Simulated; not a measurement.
Cost and result by functional for the surface energy of the (10-10) surface of hexagonal (lonsdaleite) Si in its 1x1 cell, outermost plane spacing 1.11 Å in the ideal cut, in the program (plane waves, PAW). Single points on the PBE structure, on one kind of machine; costs are rough ratios of the slab run's core time (references not counted) to the cheapest single point. r2SCAN's cost holds its higher cutoff (500 against 420 eV). Differences are taken against r2SCAN for comparison alone: no measured value is at hand, so the table doesn't rank accuracy.

Set-up: 16 atoms, 11.1 Å thick at the start; mesh 7x4x1; 0.025 eV smearing; dipole correction on; all atoms relaxed; held to the start's symmetry, so lower structures may exist; no spin (no spin-polarised run to compare, though such a face may carry moments), no spin-orbit, no U. The slab shows no gap on its mesh. These notes are the PBE run's.

| functional | relative cost | surface energy (J/m²) | less r2SCAN (J/m²) |
|---|---|---|---|
| LDA | 1 | 1.32 | -0.01 |
| PBEsol | 1 | 1.29 | -0.05 |
| RPBE | 1 | 1.15 | -0.18 |
| r2SCAN | 2 | 1.34 | 0.00 |
| PBE (the relaxed run's value) | – | 1.22 | -0.12 |

The values span 0.18 J/m², while the single points' costs differ by a factor of roughly 2. Differences are of unrounded values.

The program is a first-principles code.
